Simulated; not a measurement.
Consider CuI in the zinc blende structure (space group F-43m, No. 216; a = 5.939 Å).

It is then changed as follows: full substitution I → Cl, then cell and atoms are relaxed.

Levels (PAW): PBEsol (420 eV, no spin-orbit coupling); r2SCAN (500 eV, no spin-orbit coupling); HSE06 (420 eV, no spin-orbit coupling).

One geometry, relaxed with PBEsol, under each level:

Notes on the quantities. hole mass: degenerate bands, along [100].

| level | band gap | lowest conduction level above the VBM at special points | electron mass | hole mass | pressure |
|---|---|---|---|---|---|
| PBEsol | 0.55 eV | Γ 0.55 eV; L 2.90 eV; X 3.25 eV; U 4.09 eV | 0.20 mₑ (at Γ) | 0.34, 1.3, 1.3 mₑ (at Γ) | -0.1 kbar |
| r2SCAN | 1.06 eV | Γ 1.06 eV; L 3.41 eV; X 3.62 eV; U 4.49 eV | 0.27 mₑ (at Γ) | 0.60, 1.4, 1.4 mₑ (at Γ) | 23.6 kbar |
| HSE06 | 2.46 eV | Γ 2.46 eV; L 4.89 eV; X 4.94 eV | – | – | – |

Single points use the geometry relaxed with PBEsol. Their cutoffs differ, which shifts pressures a little. Masses are band curvatures over ±0.01 Å⁻¹ around the edge. Whether these cells are dynamically stable was not tested. No Hubbard U is applied. All final runs are without spin polarisation.
